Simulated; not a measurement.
## Pressure series in BP

The parent structure is BP in the zinc blende structure (space group F-43m, No. 216; a = 4.5366 Å).

Cell and atoms are relaxed at each pressure.

Computed with plane-wave PAW DFT at the r2SCAN level (unnamed code 500 eV), no SOC.

Notes on the quantities. hole mass: degenerate bands, along [100].

| case | lattice parameter a | hole mass | band gap | width of the top valence band |
|---|---|---|---|---|
| base | 4.537 Å | 0.24, 0.24, 0.32 mₑ (at Γ) | 1.41 eV | 5.74 eV |
| pressure −2 GPa | 4.555 Å | 0.24, 0.24, 0.31 mₑ (at Γ) | 1.43 eV | 5.67 eV |
| pressure −1 GPa | 4.546 Å | 0.24, 0.24, 0.32 mₑ (at Γ) | 1.42 eV | 5.71 eV |
| pressure 1.8 GPa | 4.521 Å | 0.24, 0.24, 0.32 mₑ (at Γ) | 1.40 eV | 5.80 eV |
| pressure 4.2 GPa | 4.501 Å | 0.24, 0.24, 0.33 mₑ (at Γ) | 1.38 eV | 5.88 eV |
| pressure 9 GPa | 4.464 Å | 0.24, 0.24, 0.34 mₑ (at Γ) | 1.34 eV | 6.04 eV |
| pressure 18 GPa | 4.403 Å | 0.23, 0.23, 0.36 mₑ (at Γ) | 1.28 eV | 6.29 eV |
| pressure 30 GPa | 4.334 Å | 0.23, 0.23, 0.39 mₑ (at Γ) | 1.19 eV | 6.59 eV |
| pressure 45 GPa | 4.261 Å | 0.23, 0.23, 0.41 mₑ (at Γ) | 1.10 eV | 6.92 eV |
| pressure 60 GPa | 4.200 Å | 0.22, 0.22, 0.44 mₑ (at Γ) | 1.00 eV | 7.21 eV |

Load acts through the strain it causes; cell and atoms are relaxed under it. Effective masses come from finite differences of ±0.01 Å⁻¹. Stability against distortions was not tested. No other phases were tried under pressure.
